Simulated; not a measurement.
# C: tensor shear ε_xz = +0.68 %

Take C in the graphite type structure (space group P6_3/mmc, No. 194; a = 2.4583 Å, c = 6.5635 Å; layered, stacked along the Cartesian z axis) as the base. Axes: x lies along a and z along c of the hexagonal cell.

One thing is altered: a pure shear with ε_xz = ε_zx = 0.0068; the atoms relax in the strained cell.

Method: PBEsol-D3(BJ), no spin-orbit coupling. Γ-centred 15×15×5 mesh, Fermi–Dirac width 0.05 eV.

```json
[
 {"quantity": "shortest interatomic distance", "base": "1.419 Å", "changed": "1.419 Å", "shift": "0.000 Å"},
 {"quantity": "energy relative to the base (free energy F)", "base": "0 meV/atom", "changed": "0.0 meV/atom", "shift": "0.0 meV/atom"},
 {"quantity": "pressure (mean of the normal stresses, compression positive)", "base": "0.0 GPa", "changed": "0.0 GPa", "shift": "0.0 GPa"},
 {"quantity": "band gap", "base": "zero", "changed": "zero", "shift": "–"},
 {"quantity": "stress (xx, yy, zz, yz, xz, xy; compression positive) (rough)", "base": "–", "changed": "(0.0, 0.0, 0.0, 0.0, 0.0, 0.0) GPa", "shift": "–"}
]
```

Final structure:

```
CELL_PARAMETERS angstrom
      2.45828     0.00000     0.01672
     -1.22914     2.12893    -0.00836
      0.04463     0.00000     6.56348
ATOMIC_POSITIONS crystal
  C  0.00000 0.00000 0.25000
  C  0.00000 0.00000 0.75000
  C  0.33333 0.66667 0.25000
  C  0.66667 0.33333 0.75000
```

A case with no gap was solved on a k-mesh chosen for an insulator, which is coarse for it. Without a gap, meshes like the base's 15×15×5 leave anisotropic stresses uncertain by several tenths of a GPa, and small strain energies with them. Stability against distortions was not tested.
